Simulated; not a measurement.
**NH3 on the (100) surface of silicon (2x1 dimers with OH on every atom; a constructed slab, bottom: dihydride, held), one in a cell of 60 Å², started at the site 'top O'**

Calculation: PBE (plane waves to 420 eV, PAW).

Set-up: 52 atoms, 12.6 Å thick at the start with caps and adatoms under the adsorbate (thin: gaps and levels are the slab's own); mesh 3x3x1; 0.01 eV smearing; dipole correction on; 24 atoms held, the rest relaxed; start symmetry kept, larger cells not searched; no spin, no spin-orbit, no U, no dispersion correction. At the end no host atom lies within bonding distance. In PBE it is, or lies within 0.03 eV of, the lowest of the starts that converged.

```yaml
adsorption energy against NH3(g): -0.59 eV
change_of_the_step_from_the_bottom_to_the_top_vacuum_level_against_the_clean_slab: -0.77 eV
energy_released_by_relaxation: 4.61 eV
height of the binding atom over the mean of the host atoms within 0.3 Å of the top one: 0.933 Å
nearest_host_atoms_of_the_binding_atom: H at 1.67 Å, O at 2.68 Å, O at 2.96 Å
largest_move_of_a_host_atom: 0.43 Å
caution: the clean host was not checked against rearrangement in a larger or rattled cell
note: in the relaxation the adsorbate left its starting site by 2.1 Å
cost: about 40 core-minutes (a rough figure)
```

A negative adsorption energy means that the adsorbate is more stable on the surface than in its reference.
